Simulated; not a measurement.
A set of related cells and their work function (top / bottom face where they differ).

Cell A: a slab of Ru (hcp, P6₃/mmc) cut along (0001), 30 atoms, hexagonal cell of 5.44 Å (25.7 Å²), symmetry P-6m2 within 0.02 Å, 16.7 Å thick under 16 Å of vacuum, in-plane vectors held at the crystal's; planes from bottom to top: Cl | Ru4 × 7 | Cl; added, foreign or displaced atoms, above the top plane and below the bottom plane: two times Cl bound to 3 Ru at 2.49 Å; spin state with PBE: run without spin, k-point mesh 10×10×1.
```
CELL_PARAMETERS angstrom
      5.44387     0.00000     0.00000
      2.72194     4.71453     0.00000
      0.00000     0.00000    32.48318
ATOMIC_POSITIONS crystal
  Ru 0.00000 0.00000 0.30485
  Ru 0.49829 0.00342 0.30366
  Ru 0.00342 0.49829 0.30366
  Ru 0.49829 0.49829 0.30366
  Ru 0.83322 0.33356 0.36715
  Ru 0.33333 0.33333 0.36796
  Ru 0.83322 0.83322 0.36715
  Ru 0.33356 0.83322 0.36715
  Ru 0.00000 0.00000 0.43416
  Ru 0.50083 0.99835 0.43357
  Ru 0.99835 0.50083 0.43357
  Ru 0.50083 0.50083 0.43357
  Ru 0.83300 0.33400 0.50000
  Ru 0.33333 0.33333 0.50000
  Ru 0.83300 0.83300 0.50000
  Ru 0.33400 0.83300 0.50000
  Ru 0.00000 0.00000 0.56584
  Ru 0.50083 0.99835 0.56643
  Ru 0.99835 0.50083 0.56643
  Ru 0.50083 0.50083 0.56643
  Ru 0.83322 0.33356 0.63285
  Ru 0.33333 0.33333 0.63204
  Ru 0.83322 0.83322 0.63285
  Ru 0.33356 0.83322 0.63285
  Ru 0.00000 0.00000 0.69515
  Ru 0.49829 0.00342 0.69634
  Ru 0.00342 0.49829 0.69634
  Ru 0.49829 0.49829 0.69634
  Cl 0.33333 0.33333 0.75635
  Cl 0.33333 0.33333 0.24365
```

Cell B: a slab of Ru (hcp, P6₃/mmc) cut along (0001), 16 atoms, oblique cell of 5.44 × 2.72 Å (12.8 Å²), symmetry Pmm2 within 0.02 Å, 16.7 Å thick under 16 Å of vacuum, in-plane vectors held at the crystal's; planes from bottom to top: Cl | Ru2 × 7 | Cl; added, foreign or displaced atoms, above the top plane and below the bottom plane: two times Cl bound to 3 Ru at 2.43–2.55 Å; spin state with PBE: run without spin, k-point mesh 10×20×1.
```
Ru7Cl
1.0
    5.44387     0.00000     0.00000
    1.36097     2.35727     0.00000
    0.00000     0.00000    32.48318
Ru Cl
14 2
Direct
  0.00597   0.99403   0.30444
  0.50548   0.99452   0.30321
  0.83549   0.66451   0.36732
  0.33885   0.66115   0.36772
  0.00152   0.99848   0.43382
  0.50465   0.99535   0.43348
  0.83634   0.66366   0.50000
  0.33718   0.66282   0.50000
  0.00152   0.99848   0.56618
  0.50465   0.99535   0.56652
  0.83549   0.66451   0.63268
  0.33885   0.66115   0.63228
  0.00597   0.99403   0.69556
  0.50548   0.99452   0.69679
  0.30461   0.69539   0.75653
  0.30461   0.69539   0.24347
```

Cell C: a slab of Ru (hcp, P6₃/mmc) cut along (0001), 9 atoms, hexagonal cell of 2.72 Å (6.4 Å²), symmetry P-6m2 within 0.02 Å, 16.8 Å thick under 16 Å of vacuum, in-plane vectors held at the crystal's; planes from bottom to top: Cl | Ru × 7 | Cl; added, foreign or displaced atoms, above the top plane and below the bottom plane: two times Cl bound to 3 Ru at 2.55 Å; spin state with PBE: run without spin, k-point mesh 20×20×1.
```
CELL_PARAMETERS angstrom
      2.72194     0.00000     0.00000
      1.36097     2.35727     0.00000
      0.00000     0.00000    32.48318
ATOMIC_POSITIONS crystal
  Ru 0.00000 0.00000 0.30308
  Ru 0.66667 0.66667 0.36789
  Ru 0.00000 0.00000 0.43359
  Ru 0.66667 0.66667 0.50000
  Ru 0.00000 0.00000 0.56641
  Ru 0.66667 0.66667 0.63211
  Ru 0.00000 0.00000 0.69692
  Cl 0.66667 0.66667 0.75880
  Cl 0.66667 0.66667 0.24120
```

Computed with an electronic-structure code (plane waves, PAW), the program's default PAW set, cutoff 420 eV, 500 eV for r2SCAN. The structures are at rest with PBE, within the held lattices; other levels are single points on them. Neutral cells; Fermi-Dirac smearing of at most 0.10 eV in the solids, energies taken to zero width. The lattices are those relaxed with PBE, so at other levels the solids can be strained, which adds to the spread. Larger cells are relaxed from a start prepared with the learned potential CHGNet till forces fall under 0.03 eV/Å, which some starts already meet. No structure search was made; lower ones may exist. No Hubbard U is applied. No correction for cell size. Spin-orbit coupling is left out. A dispersion term ran beside these levels; it doesn't touch the electrons. Vacuum level less Fermi level; the slabs are metallic.

Question: What does PBE give for the work function (top / bottom face where they differ) of each cell (eV)?

Answer: 
| system | PBE |
|---|---|
| A | 4.81 |
| B | 4.90 |
| C | 4.83 |

With PBE the top face's value is lowest for A and highest for B.

Question: Does the picture change with the functional?

Answer: 
| cell | r2SCAN |
|---|---|
| A | 4.89 |
| B | 5.04 |
| C | 5.01 |

With r2SCAN the top face's value is lowest for A and highest for B.

The program is an electronic-structure code.
